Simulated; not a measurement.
Consider this model of liquid or glassy (it is in mid-quench) germanium oxide (Ge$_{18}$O$_{36}$). The frame is taken from the quench, at a set temperature of 1035 K (mean kinetic temperature of the ramp that ends there 1071 K), run with the CHGNet potential and a short-range wall. O atoms were pushed apart under 1.9 Å during the dynamics, to hinder bonds among them. The volume is set by the preparation, not predicted. It is a model cell: composition and starting density were chosen by hand, and all elements were melted together. The stretch lasted under a few ps.

```xyz
54
Lattice="9.1495 0.0000 0.0000 0.0000 9.1495 0.0000 0.0000 0.0000 9.1495" Properties=species:S:1:pos:R:3 pbc="T T T"
Ge     1.0248     7.0272     0.9513
Ge     5.7103     1.6344     3.0773
Ge     0.5728     3.9654     0.9962
Ge     3.0027     5.0242     7.6099
Ge     3.9776     8.7663     1.6505
Ge     2.9714     2.9221     2.5946
Ge     5.0568     3.0793     5.8014
Ge     8.9480     6.1036     3.6352
Ge     4.7931     7.0531     6.5599
Ge     0.5169     4.7300     6.0314
Ge     7.8437     6.8107     7.8841
Ge     2.0268     0.7749     4.5201
Ge     8.3446     2.0223     4.9410
Ge     1.2623     8.9424     7.5325
Ge     8.1118     2.2440     8.0938
Ge     4.1261     5.5389     1.5150
Ge     5.6848     0.5303     7.9057
Ge     6.0217     5.4730     3.9903
O      0.6241     1.4296     7.7625
O      4.5493     2.6041     2.0947
O      5.6182     9.0110     2.3410
O      7.3670     6.4340     4.3133
O      4.3509     0.0432     9.0520
O      2.4257     2.4894     4.2882
O      5.6811     5.2958     2.3180
O      8.2322     3.5670     0.2212
O      7.5049     1.9154     3.1934
O      1.7144     4.0740     7.0021
O      7.4411     0.6332     8.6285
O      2.9856     6.6988     7.1185
O      5.0370     1.7717     4.7200
O      4.2127     4.5449     6.3685
O      6.3948     4.1069     5.0194
O      9.1242     4.6051     2.4940
O      0.7388     7.1808     2.5581
O      5.6121     8.7265     6.4046
O      2.7870     0.3063     2.8925
O      1.6762     2.5147     1.5063
O      9.1307     3.5349     4.7213
O      0.1557     0.6555     4.8116
O      3.3197     7.1261     1.3552
O      4.0925     4.7825     9.1074
O      8.5016     6.6478     0.4626
O      7.4307     2.2068     6.4915
O      2.9699     4.7058     2.5251
O      5.1008     2.1399     7.5000
O      1.4190     8.6759     0.0909
O      6.0206     6.4169     7.7760
O      8.3113     5.2896     7.0571
O      1.4766     5.3249     0.1543
O      2.4820     0.0651     6.1333
O      8.8989     7.8847     7.1153
O      4.6609     6.5891     4.7680
O      0.8686     6.0919     4.9475
```

The numbers are results of PBE, scalar-relativistic without spin-orbit coupling (plane waves to 420 eV, PAW), not measurements. Sampling: the zone centre alone; Fermi-Dirac width 0.1 eV; no spin polarisation.

What static pressure (without the ions' kinetic part) does the frame have on this sampling and cutoff?

0.18 GPa

Which atoms bear the largest forces, and how large is the r.m.s. force component?

Ge1 (4.72 eV/Å along [0.02, 0.00, -1.00]), Ge7 (4.25 eV/Å along [0.29, 0.30, 0.91]), Ge18 (4.20 eV/Å along [-0.81, 0.24, 0.54]), O35 (4.15 eV/Å along [-0.08, 0.33, 0.94]), Ge8 (4.10 eV/Å along [0.19, -0.35, -0.92]), Ge10 (3.90 eV/Å along [-0.88, 0.23, -0.43]), Ge15 (3.87 eV/Å along [0.64, -0.65, 0.41]), O40 (3.75 eV/Å along [0.80, -0.57, -0.18]). The r.m.s. component is 1.47 eV/Å.
